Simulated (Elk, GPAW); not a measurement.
An Elk input for a self-consistent single point of SrCl2 (P1, 3 atoms in the cell) (DFT, PBE, all-electron FP-LAPW, Elk's shipped species files, APW+lo basis with extra local orbitals):

```
tasks
  0

xctype
  20

rgkmax
  7.5

gmaxvr
  14.0

nxlo
  2

lorbcnd
  .true.

lmaxi
  2

swidth
  0.00183747

maxscl
  100

scale
  9.326942338

avec
    0.0000000000    0.7071067812    0.7071067812
    0.7071067812    0.0000000000    0.7071067812
    0.7071067812    0.7071067812    0.0000000000

atoms
  2
  'Sr.in'
  1
  -0.0027050000  -0.0089210000  0.0023840000    0.0 0.0 0.0
  'Cl.in'
  2
  0.2410870000  0.2573820000  0.2481460000    0.0 0.0 0.0
  0.7616180000  0.7515390000  0.7494700000    0.0 0.0 0.0

ngridk
  4 4 4
```

Question: Translate this input to GPAW.

Answer: This is the input that was run; spellings and numerical settings could be chosen otherwise.

```python
from ase import Atoms
from ase.units import GPa
from gpaw import GPAW

atoms = Atoms(['Sr', 'Cl', 'Cl'],
              cell=[[0.000000, 3.490000, 3.490000],
                    [3.490000, 0.000000, 3.490000],
                    [3.490000, 3.490000, 0.000000]],
              positions=[[-0.022814, -0.001120, -0.040575],
                         [1.764293, 1.707423, 1.739657],
                         [5.238521, 5.273697, 5.280918]],
              pbc=True)

calc = GPAW(mode={'name': 'pw', 'ecut': 550},
            xc='PBE',
            kpts={'size': (4, 4, 4), 'gamma': True},
            occupations={'name': 'fermi-dirac', 'width': 0.05},
            nbands=-6,
            convergence={'density': 1e-05, 'energy': 1e-05, 'bands': -4},
            symmetry={'symmorphic': False, 'tolerance': 0.0005},
            maxiter=120,
            txt='-')

atoms.calc = calc

energy = atoms.get_potential_energy()
print('Energy (eV):', round(energy, 6))
forces = atoms.get_forces()
print('Forces (eV/Ang):')
print(forces.round(5))
stress = atoms.get_stress()
print('Stress (GPa, Voigt):', (stress / GPa).round(4))
```

Basis settings and potentials, where a program has them, do not carry over. This input uses DFT PBE, plane waves, GPAW PAW datasets PBE (gpaw-data 1.0.1).

The starting cell has typed, rounded lattice constants, without a prior relaxation at this level. Its atoms were displaced at random from the sites of space group no. 225.
